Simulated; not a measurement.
Mg(Ti,Ge)O3: Mg$_{4}$TiGe$_{3}$O$_{12}$

A 20-atom cell of Mg(Ti,Ge)O3 started in the ilmenite structure, site fractions Ti 0.250, Ge 0.750, short-range order -0.33 in the first shell of the mixed sites (0 is random, a negative value favours unlike neighbours), space group P1 at the end.

Values marked by level come from PBE (plane waves to 420 eV, PAW); PBE with spin-orbit coupling (plane waves to 420 eV, PAW); HSE06 (plane waves to 420 eV, PAW). Geometries and values that name no level are of the first. Values not marked SOC have no spin–orbit coupling; the runs are not spin-polarised; PBE gaps are too small against experiment. Its k-point mesh 5×4×3, Fermi–Dirac width 0.01 eV. HSE06 ran on meshes of its own (3×3×2); its edges and gaps are taken over the mesh and over extra points off it, mostly where PBE has its edges.

- volume per atom: 10.20 Å³
- Mg–O bonds: 2.125 Å on average, from 2.031 to 2.227 (24)
- Ge–O bonds: 1.938 Å on average, from 1.868 to 2.016 (18)
- Mg–Ti distances between neighbouring cations (not bonds): 3.434 Å on average, from 2.924 to 3.661 (7)
- O–Ti bonds: 1.985 Å on average, from 1.892 to 2.081 (6)
- PBE gap over the mesh and listed points off it: 3.52 eV
- HSE06 gap (3×3×2 mesh): 5.26 eV
- PBE+SOC gap over the mesh and listed points off it: 3.51 eV

```
Mg4TiGe3O12
1.0
    2.51863    -4.36334     0.00119
    2.51890     1.45334     4.64400
   -5.03474    -2.90870     4.64297
Mg Ti Ge O
4 1 3 12
Direct
  0.99997   0.28782   0.64181
  0.50005   0.78254   0.14346
  0.00076   0.71498   0.36126
  0.49883   0.22138   0.85673
  0.99854   0.70663   0.85263
  0.50127   0.19304   0.34677
  0.00214   0.30090   0.15395
  0.49744   0.80409   0.64869
  0.36284   0.14215   0.58456
  0.86823   0.64664   0.09276
  0.63550   0.85458   0.41190
  0.12844   0.34645   0.91566
  0.83127   0.33947   0.39004
  0.33679   0.84687   0.88880
  0.17435   0.65204   0.60856
  0.66989   0.15821   0.11003
  0.79918   0.98269   0.75446
  0.30317   0.47347   0.25524
  0.19901   0.01977   0.24400
  0.69232   0.52627   0.73869
```
